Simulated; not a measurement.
## Mg2Ge: tensor shear ε_xy = +0.86 %

Consider Mg₂Ge in the anti-fluorite structure (space group Fm-3m, No. 225; a = 6.421 Å). Axes: x, y, z lie along the cube axes.

Perturbation: a pure shear with ε_xy = ε_yx = 0.0086, atoms relaxed at fixed cell.

Method: PBE (PAW; 420 eV plane waves; scalar-relativistic without spin-orbit coupling). Settings: 9×9×9 k-points, 0.05 eV Fermi–Dirac smearing.

* **Shortest interatomic distance**: 5.229 bohr (base 5.254 bohr)
* **Energy relative to the base (free energy F)**: +0.8 meV/atom
* **Pressure (mean of the normal stresses, compression positive)**: 0.01 GPa (base 0.00 GPa)
* **Band gap**: 0.09 eV (base 0.17 eV)
* **Gap character**: indirect, Γ → X
* **Smallest direct gap**: 0.89 eV (base 0.95 eV)
* **Valence-band top at Γ (three highest levels, from the VBM)**: 0.00, -0.05, -0.09 eV (base 0.00, 0.00, 0.00 eV)
* **Stress (xx, yy, zz, yz, xz, xy; compression positive)**: (0.02, 0.02, 0.01, 0.00, 0.00, -0.70) GPa

The cells carry an imposed strain or load. Whether these cells are dynamically stable was not tested. A zero or small gap of Mg2Ge can be the functional's error rather than a property of the material. k-point labels follow each cell's own Brillouin zone.
